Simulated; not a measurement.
# Input and output of a self-consistent single point for MgB₂ (P1, 3 atoms in the cell) (unnamed code)

Method of the run: PBEsol, default PAW files made with PBE (plane waves; the unnamed code).

This input was run:

Unnamed-code input:
```yaml
crystal:
  lattice:
    - [3.062760, 0.000000, 0.000000]
    - [-1.531380, 2.652428, 0.000000]
    - [0.000000, 0.000000, 3.520870]
  atoms:
    - { symbol: Mg, position: [-0.000385, -0.004485, 0.005899] }
    - { symbol: B, position: [0.667433, 0.336768, 0.499014] }
    - { symbol: B, position: [0.332951, 0.667717, 0.495087] }
basis:
  ecutwfc: 420.0
kpoints:
  mp_grid: { grid: [8, 8, 6] }
hamiltonian:
  xc: pbesol
  pseudopotentials: { kind: paw }
scf:
  occupations: { method: cold, width: 0.272 }
output:
  forces: true
  eigenvalues: true
  stress: true
```

Log, with long lists cut:

```
WARN dft: RAYON_NUM_THREADS=1 ignored (pool sized by the plan → 1); use --threads N
Pseudopotentials: kind: paw
Pseudopotential: Mg, paw, valence charge 10
Pseudopotential: B, paw, valence charge 3
Crystal: 3 atoms, lattice volume = 28.603 Å³
Basis set: ecut = 420 eV, 563 PW (Γ), exchange–correlation on 48×48×48 points (8 copies of the dense FFT grid, shifted against one another)
Bands: 12, of which v1, the nominal top of the filled ones, is band 8 counted from 1 (7 counted from 0)
Symmetry: 1 space group operations
Space group: P1 (ITA 1), of the structure as read, at distance tolerance 3.1e-5 Å
k-points: 196 of 384 (time reversal used)
PAW frozen core: Mg, regenerated for the run's functional, and the local potential with it
PAW frozen core: B, regenerated for the run's functional, and the local potential with it
Initial density: superposition of atomic densities (neutral atoms: chi_scale 0, normalization atom), corrected by the library's trained network
Initial wavefunctions: pseudopotential atomic-orbital guess
Eigensolver: davidson
Functional: x = pbesol(κ = 0.804, μ = 0.12345679012345678), c = pbesol(β = 0.046)
SCF iter   1: F=—  HF=-2217.778349 eV  |F-HF|=—  |Δ(HF+E_count)|=         —  Δρ=4.11e-3  dr2=6.78e-3  ethr=1.77e-3  ⟨swp⟩=5.0  Hψ=12291  notcnv=0
all-band conjugate gradients solve this SCF's bands
preconditioner: auto → none
SCF iter   2: F=—  HF=-2217.777269 eV  |F-HF|=—  |Δ(HF+E_count)|=   1.08e-3  S|Δr|=    0.00e0  Δρ=2.35e-3  dr2=2.35e-3  ethr=4.24e-5  ⟨swp⟩=1.7  Hψ=4209  notcnv=0
SCF iter   3: F=—  HF=-2217.776572 eV  |F-HF|=—  |Δ(HF+E_count)|=   6.96e-4  S|Δr|=    0.00e0  Δρ=3.57e-4  dr2=2.84e-5  ethr=1.47e-5  ⟨swp⟩=2.4  Hψ=3324  notcnv=0
SCF iter   4: F=—  HF=-2217.776573 eV  |F-HF|=—  |Δ(HF+E_count)|=   9.22e-7  S|Δr|=    0.00e0  Δρ=1.22e-4  dr2=3.19e-6  ethr=1.77e-7  ⟨swp⟩=2.0  Hψ=3928  notcnv=0
SCF iter   5: F=—  HF=-2217.776571 eV  |F-HF|=—  |Δ(HF+E_count)|=   1.93e-6  S|Δr|=    0.00e0  Δρ=3.26e-5  dr2=5.14e-7  ethr=2.00e-8  ⟨swp⟩=2.1  Hψ=3252  notcnv=0
SCF iter   6: F=-2217.776571 eV  HF=-2217.776571 eV  |F-HF|=1.07e-8  |Δ(HF+E_count)|=   1.73e-7  S|Δr|=    0.00e0  Δρ=7.27e-6  dr2=8.98e-9  ethr=6.25e-10  ⟨swp⟩=5.2  Hψ=10014  notcnv=0
SCF 1 converged in 6 iterations: F = -2217.776571 eV  dr2 = 8.98e-9
SCF converged after 6 iterations
Stability not checked (fill_not_monotonic)
Free energy (F): -2217.776571 eV
Harris-Foulkes:  -2217.776571 eV  (|F-HF|=1.07e-8)
Internal energy: -2217.765022 eV  (E = F + TS)
E sigma→0 (E₀):  -2217.772722 eV
Entropy (-TS):   -0.011549 eV (-3.850 meV/atom)
Fermi energy:    9.345820 eV
Step filling:    the computed levels leave a gap of 0.0006 eV = 0.0 smearing widths
--- Per-component energies (eV) ---
  E_band       = -289.805069
  E_kinetic    = 174.359970
  E_local      = -1514.780301  (includes V_loc(G=0)·N_el)
  E_nonlocal   = 118.812000
  E_hartree    = 538.775585
  E_xc         = -93.814318
  E_vxc        = -114.963256  (∫ρ·V_xc dr)
  E_paw        = -431.459537  (= ΣΔE_a)
  E_vpaw       = -30.786244  (= ΣTr[D̂ρ^β])
  E_aug_tail   = -0.000012  (compensation charges beyond the density's cutoff)
  E_ewald      = -1009.746694
  E_core_change = 0.088284  (= ΣΔE_core)
  E_smearing   = -0.011549  (= −TS)
  E_closure    = 0.000000  (closes the sum)
  Σ components = -2217.776571   (vs F -2217.776571, Δ=0.00e0)
--- Forces (eV/Å), atoms counted from 1 ---
  atom   1  Mg    -0.03998239     0.08447319    -0.21040469
  atom   2  B      0.01998121    -0.07077738    -0.02501895
  atom   3  B      0.02000104    -0.01369539     0.23532062
  max |Σ_I F_I| component: 1.03e-4 eV/Å
--- Stress (GPa, compression-positive) ---
        0.734723      -0.006510       0.036206
       -0.006510       0.435172      -0.072539
        0.036206      -0.072539      -2.280066
  P = ⅓ Tr σ = -0.3701 GPa (-3.701 kbar)
  The stress holds the Pulay correction. Without it, at fixed plane waves, as pw.x and ABINIT print it: P = -0.5433 GPa
--- Band table (eV; the first three rows and the last of 196) ---
  k-point 0: bands = ["-65.4105", "-32.3490", "-32.3485", "-32.3380", "-3.1618", "6.3054", "9.7131", "9.7911", "10.8816", "15.6918", "15.7885", "17.7006"]
  k-point 1: bands = ["-65.4105", "-32.3489", "-32.3483", "-32.3400", "-2.9240", "4.8020", "9.8000", "9.8790", "12.9449", "15.7655", "15.8637", "17.6296"]
  k-point 2: bands = ["-65.4103", "-32.3486", "-32.3481", "-32.3439", "-2.3103", "2.7644", "9.9838", "10.0651", "15.9229", "16.0251", "16.6095", "17.4981"]
  k-point 195: bands = ["-65.4065", "-32.3916", "-32.3585", "-32.3386", "1.7805", "2.3529", "5.7445", "7.4611", "8.0042", "15.1627", "18.2011", "18.3363"]
```

The run converged in 6 iterations.

The starting cell comes from a database of computed structures (which also holds hypothetical and non-ambient phases and stackings), without a prior relaxation at this level. Its atoms were displaced at random from the sites of space group no. 191. The unnamed code's pressure includes its estimate of the finite-basis (Pulay) stress.
